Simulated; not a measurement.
# What pressure 30 GPa does to ZrSiO4

Consider ZrSiO$_{4}$ (space group I4_1/amd, No. 141; a = 6.6232 Å, c = 5.9891 Å).

Now apply this change: a hydrostatic pressure of 30 GPa.

Computed with plane-wave PAW DFT at the r2SCAN level (unnamed code 500 eV), no spin-orbit coupling, earlier PAW set. Γ-centred 6×6×6 mesh, Fermi–Dirac width 0.05 eV.

Volume per atom: 9.86 Å³ (base 10.95 Å³)
Density: 5.15 g/cm³ (base 4.63 g/cm³)
Lattice parameter a: 637.0 pm (base 662.3 pm)
c/a ratio: 0.915 (base 0.904)
Shortest interatomic distance: 158.3 pm (base 162.4 pm)
Enthalpy H = E + PV relative to the base's energy: +1.94 eV/atom
Band gap: 5.90 eV (an upper bound: an edge found on the path is not a true extremum; the changed cell) (base 5.25 eV)

Load acts through the strain it causes; cell and atoms are relaxed under it. No phonon test of stability was made. No other phases were tried under pressure.
